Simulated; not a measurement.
A structure of bcc Mo (1 1 0) on 3C silicon carbide (1 1 0) (film strained to the substrate, faces as cut) off equilibrium:

```yaml
crystal:
  lattice:
    - [3.09713, 0.00000, -0.00268]
    - [3.09713, 4.38000, 0.01806]
    - [-0.02321, -0.22489, 26.86832]
  atoms:
    - { symbol: C, position: [0.86546, 0.23498, 0.03027] }
    - { symbol: C, position: [0.84985, 0.76362, 0.09382] }
    - { symbol: C, position: [0.86008, 0.26350, 0.14945] }
    - { symbol: C, position: [0.86740, 0.76696, 0.20795] }
    - { symbol: C, position: [0.87440, 0.26749, 0.26530] }
    - { symbol: C, position: [0.87450, 0.76829, 0.32320] }
    - { symbol: C, position: [0.86689, 0.26991, 0.38049] }
    - { symbol: C, position: [0.85609, 0.77060, 0.43889] }
    - { symbol: C, position: [0.84241, 0.27436, 0.49451] }
    - { symbol: C, position: [0.85034, 0.75003, 0.55807] }
    - { symbol: Si, position: [0.10133, 0.01102, 0.09228] }
    - { symbol: Si, position: [0.08541, 0.51428, 0.03578] }
    - { symbol: Si, position: [0.11816, 0.01591, 0.20777] }
    - { symbol: Si, position: [0.11210, 0.51164, 0.15103] }
    - { symbol: Si, position: [0.12500, 0.01791, 0.32286] }
    - { symbol: Si, position: [0.12473, 0.51721, 0.26549] }
    - { symbol: Si, position: [0.10805, 0.01874, 0.43747] }
    - { symbol: Si, position: [0.11793, 0.51892, 0.38065] }
    - { symbol: Si, position: [0.07200, 0.02808, 0.55253] }
    - { symbol: Si, position: [0.09411, 0.52197, 0.49614] }
    - { symbol: Mo, position: [0.57831, 0.01494, 0.62790] }
    - { symbol: Mo, position: [0.58368, 0.51083, 0.61056] }
    - { symbol: Mo, position: [0.08192, 0.50170, 0.70574] }
    - { symbol: Mo, position: [0.08599, 0.99897, 0.71013] }
    - { symbol: Mo, position: [0.58046, 0.99885, 0.79576] }
    - { symbol: Mo, position: [0.58076, 0.49870, 0.79264] }
    - { symbol: Mo, position: [0.08523, 0.49669, 0.87831] }
    - { symbol: Mo, position: [0.08204, 0.99819, 0.88254] }
    - { symbol: Mo, position: [0.59619, 0.99440, 0.97777] }
    - { symbol: Mo, position: [0.59367, 0.50015, 0.96079] }
```

Level of theory: PBE (plane waves to 420 eV, PAW). Scalar-relativistic, without spin–orbit coupling; the runs are not spin-polarised. Its k-point mesh 12×7×1, Fermi–Dirac width 0.05 eV.

Q: What forces act on the atoms (eV/Å, in the order given), and what is the pressure?

A: 
```json
[
 {"atom": "C1", "Fx": "-0.001", "Fy": "-0.420", "Fz": "1.529"},
 {"atom": "C2", "Fx": "-0.045", "Fy": "-0.288", "Fz": "0.156"},
 {"atom": "C3", "Fx": "-0.002", "Fy": "-0.018", "Fz": "0.291"},
 {"atom": "C4", "Fx": "-0.045", "Fy": "-0.150", "Fz": "0.132"},
 {"atom": "C5", "Fx": "-0.067", "Fy": "-0.017", "Fz": "-0.033"},
 {"atom": "C6", "Fx": "-0.065", "Fy": "-0.002", "Fz": "-0.036"},
 {"atom": "C7", "Fx": "-0.038", "Fy": "-0.091", "Fz": "-0.167"},
 {"atom": "C8", "Fx": "-0.004", "Fy": "-0.014", "Fz": "-0.259"},
 {"atom": "C9", "Fx": "-0.052", "Fy": "-0.285", "Fz": "-0.130"},
 {"atom": "C10", "Fx": "0.056", "Fy": "-0.475", "Fz": "-1.535"},
 {"atom": "Si11", "Fx": "0.053", "Fy": "0.101", "Fz": "-0.654"},
 {"atom": "Si12", "Fx": "0.077", "Fy": "0.119", "Fz": "0.009"},
 {"atom": "Si13", "Fx": "-0.018", "Fy": "0.018", "Fz": "-0.111"},
 {"atom": "Si14", "Fx": "0.001", "Fy": "0.097", "Fz": "-0.133"},
 {"atom": "Si15", "Fx": "-0.082", "Fy": "0.055", "Fz": "0.058"},
 {"atom": "Si16", "Fx": "-0.074", "Fy": "0.038", "Fz": "0.015"},
 {"atom": "Si17", "Fx": "-0.003", "Fy": "0.063", "Fz": "0.089"},
 {"atom": "Si18", "Fx": "-0.047", "Fy": "0.047", "Fz": "0.128"},
 {"atom": "Si19", "Fx": "0.068", "Fy": "0.114", "Fz": "0.075"},
 {"atom": "Si20", "Fx": "0.005", "Fy": "0.077", "Fz": "0.647"},
 {"atom": "Mo21", "Fx": "0.060", "Fy": "0.396", "Fz": "0.520"},
 {"atom": "Mo22", "Fx": "0.015", "Fy": "-0.107", "Fz": "1.374"},
 {"atom": "Mo23", "Fx": "0.041", "Fy": "0.142", "Fz": "0.572"},
 {"atom": "Mo24", "Fx": "-0.005", "Fy": "0.002", "Fz": "-0.690"},
 {"atom": "Mo25", "Fx": "0.019", "Fy": "-0.016", "Fz": "-0.518"},
 {"atom": "Mo26", "Fx": "0.029", "Fy": "0.042", "Fz": "0.517"},
 {"atom": "Mo27", "Fx": "0.031", "Fy": "0.063", "Fz": "0.703"},
 {"atom": "Mo28", "Fx": "0.075", "Fy": "0.087", "Fz": "-0.511"},
 {"atom": "Mo29", "Fx": "0.047", "Fy": "-0.082", "Fz": "-1.394"},
 {"atom": "Mo30", "Fx": "-0.028", "Fy": "0.503", "Fz": "-0.643"}
]
```

Pressure: 0.96 GPa.
